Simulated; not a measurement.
**A series of runs on a (101) slab of RbCl (cut from a parent of space group no. 225; 16 atoms in the cell)**

```
RbCl
1.0
    6.59491     0.00000     0.00000
    0.00000     9.32661     0.00000
    0.00000     0.00000    19.01890
Rb Cl
8 8
Direct
  0.00000   0.62500   0.43849
  0.50000   0.37500   0.31548
  0.00000   0.12500   0.43849
  0.50000   0.87500   0.31548
  0.00000   0.12500   0.68452
  0.50000   0.87500   0.56151
  0.00000   0.62500   0.68452
  0.50000   0.37500   0.56151
  0.00000   0.87500   0.31548
  0.50000   0.12500   0.43849
  0.00000   0.37500   0.31548
  0.50000   0.62500   0.43849
  0.00000   0.37500   0.56151
  0.50000   0.62500   0.68452
  0.00000   0.87500   0.56151
  0.50000   0.12500   0.68452
```

Base run A: PBE, PAW files, self-consistent single point.

Its settings: basis.ecutwfc = 420 eV; kpoints.mp_grid.grid = 4 3 1; hamiltonian.xc = pbe; hamiltonian.pseudopotentials = {kind: paw} (the program's default PAW files); scf.occupations.method = methfessel_paxton; scf.occupations.width = 0.05 eV; efield.axis = 3; efield.dipole_correction = true.

The starting cell comes from a database of computed structures (which also holds hypothetical and non-ambient phases and stackings), without a prior relaxation at this level. The slab is cut from that crystal, and its faces are unrelaxed. Its lattice was rescaled in the plane by a random factor within 2.5 % of one. Spin polarisation is off, though cut faces can carry moments; a gap of a slab can lie between surface states.

Absolute energies have different zeros for different potentials, functionals, Hubbard and dispersion terms and are not compared across them.

Run A gave: largest force (eV/Å) 0.191; gap on the mesh (eV) 4.061.

Runs:
- B: hamiltonian.xc: pbe → lda [LDA (PW92)]
- C: hamiltonian.xc: pbe → pbesol [PBEsol]
- D: hamiltonian.xc: pbe → rpbe [RPBE]
- E: hamiltonian.xc: pbe → revpbe [revPBE]
- F: hamiltonian.xc: pbe → blyp [BLYP]
- G: basis.ecutwfc: 420 eV → 500 eV; hamiltonian.xc: pbe → r2scan [r2SCAN]

What does run D change against A?

The largest force goes from 0.191 to 0.199 eV/Å and the gap on the mesh goes from 4.061 to 4.032 eV.

What does run C change against A?

The largest force goes from 0.191 to 0.213 eV/Å and the gap on the mesh goes from 4.061 to 4.089 eV.

What does run B change against A?

The largest force goes from 0.191 to 0.335 eV/Å and the gap on the mesh goes from 4.061 to 3.910 eV.

```tsv
run	largest force (eV/Å)	gap on the mesh (eV)
A	0.191	4.061
B	0.335	3.910
C	0.213	4.089
D	0.199	4.032
E	0.196	4.124
F	0.194	4.002
G	0.177	4.832
```

Keys are those of the program.
